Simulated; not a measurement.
**SnSe: tensor shear ε_xy = +0.83 %**

Start from SnSe in the rock salt structure (space group Fm-3m, No. 225; a = 6.060 Å). Axes: x, y, z lie along the cube axes.

It is then changed as follows: a pure shear with ε_xy = ε_yx = 0.0083; the atoms relax in the strained cell.

Level of theory: PBE (PAW, scalar-relativistic without spin-orbit coupling), earlier PAW set. Γ-centred 9×9×9 mesh, Fermi–Dirac width 0.05 eV.

The volume per atom stays 27.82 Å³ and the space group becomes Immm (No. 71) (base: Fm-3m (No. 225)). The shortest interatomic distance is still 3.030 Å and the energy rises by 0.4 meV/atom. The pressure (mean of the normal stresses, compression positive) stays 0.0 GPa and the band gap is still zero. The stress (xx, yy, zz, yz, xz, xy; compression positive) comes out as (0.0, 0.0, 0.0, 0.0, 0.0, -0.3) GPa (rough).

Final structure:

```yaml
crystal:
  lattice:
    - [0.02515, 3.03021, 3.03021]
    - [3.03021, 0.02515, 3.03021]
    - [3.05536, 3.05536, 0.00000]
  atoms:
    - { symbol: Sn, position: [0.00000, 0.00000, 0.00000] }
    - { symbol: Se, position: [0.50000, 0.50000, 0.50000] }
```

Cost of the whole job for the changed cell (relaxation, final SCF and bands): around 7 core-seconds (rough).

A case with no gap was solved on a k-mesh chosen for an insulator, which is coarse for it. Without a gap, meshes like the base's 9×9×9 leave anisotropic stresses uncertain by several tenths of a GPa, and small strain energies with them. Whether these cells are dynamically stable was not tested. All final runs are without spin polarisation. Gaps under 0.05 eV, about the width of the smearing, are given as zero. The zero or small gap of SnSe can change with the level of theory.
